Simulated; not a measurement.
Consider the following.

```
CaZrF6
1.0
    0.00000     4.30816     4.30816
    4.30816     0.00000     4.30816
    4.30816     4.30816     0.00000
Ca Zr F
1 1 6
Direct
  0.50000   0.50000   0.50000
  0.00000   0.00000   0.00000
  0.76551   0.23449   0.23449
  0.23449   0.76551   0.76551
  0.23449   0.76551   0.23449
  0.76551   0.23449   0.76551
  0.23449   0.23449   0.76551
  0.76551   0.76551   0.23449
```

A single point on CaZrF6 with a change (pressure −2 GPa), its geometry relaxed with PBEsol.

Calculations: PBEsol (PAW; 420 eV plane waves; noncollinear with spin-orbit coupling). k-mesh 7×7×7 (Γ-centred); smearing 0.05 eV (Fermi–Dirac).

Predict the valence-band top at Γ (three highest Kramers pairs, from the VBM).

0.00, 0.00, -0.03 eV.

What band gap does the calculation give?

6.88 eV.

Single points use the geometry relaxed with PBEsol. Load acts through the strain it causes; cell and atoms are relaxed under it. No phonon test of stability was made. The cell was made from CaZrF6 (space group Fm-3m, No. 225; a cell from a computed database, its experimental status unchecked) by this change: pressure −2 GPa.
